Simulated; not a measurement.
ZnSe under load (space group Imm2), PBEsol with spin-orbit coupling, rigid bands. Condition of this run: uniaxial stress along [110] of 1 GPa (compression positive) (the target of the relaxation). Band gap 1.10 eV, N_c = 7.62e17 cm⁻³ and N_v = 1.09e19 cm⁻³ at 300 K, conductivity masses along y (a = (-0.02, 2.80, 2.84) Å; b = (2.80, -0.02, 2.84) Å; c = (2.78, 2.78, 0.00) Å) of 0.100 mₑ (electrons) and 0.506 mₑ (holes). Take k_BT = 0.02585 eV.

Question: Find the intrinsic carrier density and the intrinsic Fermi level.

Answer: n_i = √(N_c N_v) exp(−E_g/2k_BT) = 2.88e18 × exp(−21.27) = 1.7e9 cm⁻³. The level lies (k_BT/2) ln(N_v/N_c) = 34 meV from mid-gap (positive towards the conduction band). Each 0.1 eV added to the gap lowers n_i by a factor of 6.9.

Question: What thermal injection velocity √(2k_BT/πm) limits a ballistic channel along the direction named?

Answer: 1.70e7 cm/s for electrons and 7.56e6 cm/s for holes, a ratio of √(m_h/m_e) = 2.25, for dilute carriers.

Rigid bands with the computed gap, which PBEsol puts far below the measured one, so the real n_i is lower by many orders of magnitude; masses take one relaxation time for all states.
